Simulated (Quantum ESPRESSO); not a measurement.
## Quantum ESPRESSO run on Mg4Ti3 (P6_3/m, 14 atoms in the cell): self-consistent single point

Method: PBEsol, SSSP 1.1.2 efficiency (PBE) pseudopotentials (plane waves; Quantum ESPRESSO).

This input was run:

```fortran
&control
   calculation = 'scf'
   outdir = './out'
   pseudo_dir = './'
   tprnfor = .true.
   tstress = .true.
/
&system
   ibrav = 0
   nat = 14
   ntyp = 2
   ecutwfc = 50
   ecutrho = 400
   occupations = 'smearing'
   smearing = 'fermi-dirac'
   degauss = 0.0073499
   nspin = 2
   starting_magnetization(2) = 0.083
   input_dft = 'pbesol'
/
&electrons
   conv_thr = 1.0e-11
   mixing_beta = 0.4
/
ATOMIC_SPECIES
Mg    24.3050  Mg.pbe-n-kjpaw_psl.0.3.0.UPF
Ti    47.8670  ti_pbe_v1.4.uspp.F.UPF
CELL_PARAMETERS bohr
  15.4846050984     0.0000000000     0.0000000000
  -7.7423025492    13.4100613828     0.0000000000
   0.0000000000     0.0000000000     9.2296869543
ATOMIC_POSITIONS alat
Mg    0.0812550000    0.7888192390    0.1490139222
Mg    0.4187450000    0.0772061648    0.4470417664
Mg    0.3574900000    0.4647785137    0.4470417664
Mg    0.1425100000    0.4012468901    0.1490139222
Mg   -0.2237650000    0.5419846784    0.1490139222
Mg    0.7237650000    0.3240407253    0.4470417664
Mg    0.5000000000    0.2886751346    0.1490139222
Mg    0.0000000000    0.5773502692    0.4470417664
Ti    0.3084250000    0.8301459713    0.4470417664
Ti    0.1915750000    0.0358794325    0.1490139222
Ti    0.4352850000    0.6821768708    0.1490139222
Ti    0.0647150000    0.1838485330    0.4470417664
Ti   -0.3731400000    0.7180563033    0.4470417664
Ti    0.8731400000    0.1479691005    0.1490139222
K_POINTS automatic
3 3 4  0 0 0
```

Output (repeated stretches shortened):

```
     file Mg.pbe-n-kjpaw_psl.0.3.0.UPF: wavefunction(s)  3S renormalized

     Message from routine setup:
     using ibrav=0 with symmetry is DISCOURAGED, use correct ibrav instead
     G-vector sticks info
     --------------------
     sticks:   dense  smooth     PW     G-vecs:    dense   smooth      PW
     Sum        6625    3295    931               259055    91571   13685

     bravais-lattice index     =            0
     lattice parameter (alat)  =      15.4846  a.u.
     unit-cell volume          =    1916.5399 (a.u.)^3
     number of atoms/cell      =           14
     number of atomic types    =            2
     number of electrons       =        88.00
     number of Kohn-Sham states=           53
     kinetic-energy cutoff     =      50.0000  Ry
     charge density cutoff     =     400.0000  Ry
     scf convergence threshold =      1.0E-11
     mixing beta               =       0.4000
     number of iterations used =            8  plain     mixing
     Exchange-correlation= PBESOL
                           (   1   4  10   8   0   0   0)

     crystal axes: (cart. coord. in units of alat)
               a(1) = (   1.000000   0.000000   0.000000 )
               a(2) = (  -0.500000   0.866025   0.000000 )
               a(3) = (   0.000000   0.000000   0.596056 )

     reciprocal axes: (cart. coord. in units 2 pi/alat)
               b(1) = (  1.000000  0.577350 -0.000000 )
               b(2) = (  0.000000  1.154701  0.000000 )
               b(3) = (  0.000000 -0.000000  1.677696 )

     ./Mg.pbe-n-kjpaw_psl.0.3.0.UPF
     Pseudo is Projector augmented-wave + core cor, Zval =  2.0
     Shape of augmentation charge: PSQ
     Using radial grid of 1129 points,  4 beta functions with:
     Q(r) pseudized with 0 coefficients

     ./ti_pbe_v1.4.uspp.F.UPF
     Pseudo is Ultrasoft + core correction, Zval = 12.0
     Using radial grid of  851 points,  6 beta functions with:
   [... lines left out ...]
        13        Ti     tau(  13) = (  -0.3731400   0.7180563   0.4470418  )
        14        Ti     tau(  14) = (   0.8731400   0.1479691   0.1490139  )

     number of k points=     9  Fermi-Dirac smearing, width (Ry)=  0.0073
                       cart. coord. in units 2pi/alat
        k(    1) = (   0.0000000   0.0000000   0.0000000), wk =   0.0277778
        k(    2) = (   0.0000000   0.0000000   0.4194239), wk =   0.0555556
        k(    3) = (   0.0000000   0.0000000  -0.8388478), wk =   0.0277778
        k(    4) = (   0.0000000   0.3849002   0.0000000), wk =   0.1666667
        k(    5) = (   0.0000000   0.3849002   0.4194239), wk =   0.3333333
        k(    6) = (   0.0000000   0.3849002  -0.8388478), wk =   0.1666667
        k(    7) = (   0.3333333   0.5773503   0.0000000), wk =   0.0555556
        k(    8) = (   0.3333333   0.5773503   0.4194239), wk =   0.1111111
        k(    9) = (   0.3333333   0.5773503  -0.8388478), wk =   0.0555556

     Dense  grid:   259055 G-vectors     FFT dimensions: ( 100, 100,  60)

     Smooth grid:    91571 G-vectors     FFT dimensions: (  72,  72,  48)

     Initial potential from superposition of free atoms

     starting charge      81.9923, renormalised to      88.0000

     negative rho (up, down):  3.898E-03 3.294E-03
     Self-consistent Calculation

     iteration #  1     ecut=    50.00 Ry     beta= 0.40
     Davidson diagonalization with overlap
     ethr =  1.00E-02,  avg # of iterations =  3.4

     negative rho (up, down):  3.319E-03 3.818E-03

     total energy              =    -975.69749474 Ry
     estimated scf accuracy    <       3.01053972 Ry

     total magnetization       =     2.67 Bohr mag/cell
     absolute magnetization    =     2.79 Bohr mag/cell

     iteration #  2     ecut=    50.00 Ry     beta= 0.40
     Davidson diagonalization with overlap
     ethr =  3.42E-03,  avg # of iterations =  3.1

     negative rho (up, down):  3.109E-03 4.023E-03

     total energy              =    -975.78423418 Ry
     estimated scf accuracy    <       1.64577976 Ry

     total magnetization       =     2.19 Bohr mag/cell
     absolute magnetization    =     2.56 Bohr mag/cell

     iteration #  3     ecut=    50.00 Ry     beta= 0.40
     Davidson diagonalization with overlap
     ethr =  1.87E-03,  avg # of iterations =  4.0

   [... lines left out ...]
     Davidson diagonalization with overlap
     c_bands:  1 eigenvalues not converged
     ethr =  1.00E-13,  avg # of iterations =  7.0

     negative rho (up, down):  1.930E-03 1.930E-03

     Magnetic moment per site  (integrated on atomic sphere of radius R)
     atom   1 (R=0.152)  charge=  0.9994  magn= -0.0000
     atom   2 (R=0.152)  charge=  0.9994  magn= -0.0000
     atom   3 (R=0.152)  charge=  0.9994  magn= -0.0000
     atom   4 (R=0.152)  charge=  0.9994  magn= -0.0000
     atom   5 (R=0.152)  charge=  0.9994  magn= -0.0000
     atom   6 (R=0.152)  charge=  0.9994  magn= -0.0000
     atom   7 (R=0.152)  charge=  0.9617  magn=  0.0000
     atom   8 (R=0.152)  charge=  0.9617  magn=  0.0000
     atom   9 (R=0.139)  charge= 10.2397  magn=  0.0001
     atom  10 (R=0.139)  charge= 10.2397  magn=  0.0001
     atom  11 (R=0.139)  charge= 10.2397  magn=  0.0001
     atom  12 (R=0.139)  charge= 10.2397  magn=  0.0001
     atom  13 (R=0.139)  charge= 10.2397  magn=  0.0001
     atom  14 (R=0.139)  charge= 10.2397  magn=  0.0001
     End of self-consistent calculation

 ------ SPIN UP ------------

          k = 0.0000 0.0000 0.0000 ( 11487 PWs)   bands (ev):

   -49.6379 -49.5639 -49.5639 -49.5592 -49.5251 -49.5251 -26.1698 -26.0848
   -26.0686 -25.9531 -25.9531 -25.9433 -25.9433 -25.9206 -25.9206 -25.8134
   -25.7438 -25.7438 -25.7296 -25.7296 -25.6963 -25.6963 -25.6809 -25.6258
     0.3918   2.9032   3.1876   3.1876   3.6856   3.6856   3.8046   5.1568
     5.2422   5.7898   5.9635   5.9635   6.3998   6.5812   6.5840   6.5840
     6.6336   6.6336   6.9971   7.3847   7.3847   7.7357   7.7357   7.8477
     7.8477   8.0031   8.0031   8.1906   8.2818

          k = 0.0000 0.0000 0.4194 ( 11439 PWs)   bands (ev):

   -49.6265 -49.5708 -49.5582 -49.5582 -49.5308 -49.5308 -26.1635 -26.1221
   -26.0185 -26.0185 -25.9801 -25.9763 -25.9763 -25.8201 -25.8201 -25.7942
   -25.7515 -25.7515 -25.7420 -25.7420 -25.7005 -25.6857 -25.6772 -25.6772
     0.8036   3.2581   3.5210   3.5210   3.7580   4.0260   4.0260   4.1065
     5.1647   5.6790   5.8294   5.8294   6.0086   6.0086   6.2232   6.2668
     6.6683   6.6683   6.8170   6.8170   7.0260   7.2462   7.2462   7.3699
     7.3699   7.5682   7.8780   8.5948   8.5948

   [... 7 blocks of this kind left out ...]

 ------ SPIN DOWN ----------

          k = 0.0000 0.0000 0.0000 ( 11487 PWs)   bands (ev):

   -49.6379 -49.5638 -49.5638 -49.5592 -49.5251 -49.5251 -26.1698 -26.0847
   -26.0685 -25.9530 -25.9530 -25.9433 -25.9433 -25.9206 -25.9206 -25.8134
   -25.7437 -25.7437 -25.7295 -25.7295 -25.6962 -25.6962 -25.6808 -25.6258
     0.3919   2.9032   3.1876   3.1876   3.6856   3.6856   3.8047   5.1568
     5.2423   5.7898   5.9636   5.9636   6.3998   6.5813   6.5841   6.5841
     6.6337   6.6337   6.9971   7.3848   7.3848   7.7358   7.7358   7.8477
     7.8477   8.0031   8.0031   8.1906   8.2796

          k = 0.0000 0.0000 0.4194 ( 11439 PWs)   bands (ev):

   -49.6264 -49.5707 -49.5582 -49.5582 -49.5308 -49.5308 -26.1635 -26.1220
   -26.0184 -26.0184 -25.9800 -25.9762 -25.9762 -25.8201 -25.8201 -25.7941
   -25.7514 -25.7514 -25.7419 -25.7419 -25.7004 -25.6857 -25.6772 -25.6772
   [... lines left out ...]
     the Fermi energy is     7.0301 ev
!    total energy              =    -976.26730919 Ry
     total magnetization       =     0.00 Bohr mag/cell
     absolute magnetization    =     0.00 Bohr mag/cell
   [... lines left out ...]
     atom    3 type  1   force =     0.00076461    0.00425697   -0.00000000
     atom    4 type  1   force =    -0.00076461   -0.00425697   -0.00000000
     atom    5 type  1   force =    -0.00330434    0.00279066    0.00000000
     atom    6 type  1   force =     0.00330434   -0.00279066    0.00000000
     atom    7 type  1   force =     0.00000000   -0.00000000   -0.00000000
     atom    8 type  1   force =     0.00000000    0.00000000    0.00000000
     atom    9 type  2   force =     0.00751766    0.00243004   -0.00000000
     atom   10 type  2   force =    -0.00751766   -0.00243004   -0.00000000
     atom   11 type  2   force =     0.00165435    0.00772551    0.00000000
     atom   12 type  2   force =    -0.00165435   -0.00772551   -0.00000000
     atom   13 type  2   force =    -0.00586331    0.00529546   -0.00000000
     atom   14 type  2   force =     0.00586331   -0.00529546   -0.00000000

     Total force =     0.022063     Total SCF correction =     0.000002

     negative rho (up, down):  1.930E-03 1.930E-03
          total   stress  (Ry/bohr**3)                   (kbar)     P=      -20.17
  -0.00013573   0.00000000  -0.00000000          -19.97        0.00       -0.00
   0.00000000  -0.00013573  -0.00000000            0.00      -19.97       -0.00
  -0.00000000  -0.00000000  -0.00013983           -0.00       -0.00      -20.57

   JOB DONE.
```

The run converged in 23 iterations.

The starting cell comes from a database of computed structures (which also holds hypothetical and non-ambient phases and stackings), without a prior relaxation at this level. The starting moments vanished: the run ended non-magnetic.

Cost on one core of a shared machine: roughly 10 min.
